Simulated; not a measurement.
The reference is Rh in the fcc (Cu type) structure (space group Fm-3m, No. 225; a = 3.755 Å; relaxed with 0.1 eV smearing). Axes: x, y, z lie along the cube axes.

The values are results of Kohn–Sham DFT with the LDA functional, run with PAW and 420 eV plane waves, no SOC, not measurements.

Before the change:

```
Item                             Value
-----------------------------  -------
Shortest interatomic distance  2.655 Å
```

It is then changed as follows: compressive biaxial strain of 2.50 % in the plane normal to [001], as in epitaxy on a mismatched substrate; the out-of-plane cell vector and the atoms relax.

Predict the new energy relative to the base, shortest interatomic distance and ratio −ε⊥/ε∥.

The energy grows by 29 meV/atom; the shortest interatomic distance drops by 0.066 Å to 2.589 Å; the ratio −ε⊥/ε∥ amounts to 0.93.

No phonon test of stability was made. The final runs are not spin-polarised.
